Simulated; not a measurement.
**Response to strain in AlFe**

Consider AlFe in the CsCl type structure (space group Pm-3m, No. 221; a = 2.876 Å; ferromagnetic; relaxed with 0.1 eV smearing).

Strains are applied to the cell and any free atomic positions relax.

Calculations: PBE (plane waves to 420 eV, PAW, without spin-orbit coupling).

```
isotropic strain (%)  pressure (GPa)
--------------------  --------------
-1.69                            9.9
-0.42                            2.3
0                                0.0
0.9                                ?
3.45                           -14.2
```

Fit P = P₀ − Bδ + Cδ² with δ = (1 + ε)³ − 1 to the rows shown and predict the withheld row.

Least squares on the printed values gives P₀ = 0.0 GPa, B = 178 GPa, C = 420 GPa (largest residual 0.0 GPa); this predicts -4.5 GPa, and the run gives -4.4 GPa, in agreement.

Other magnetic orders, which the real material may have, were not ruled out. Whether these cells are dynamically stable was not tested.

The program is a first-principles code.
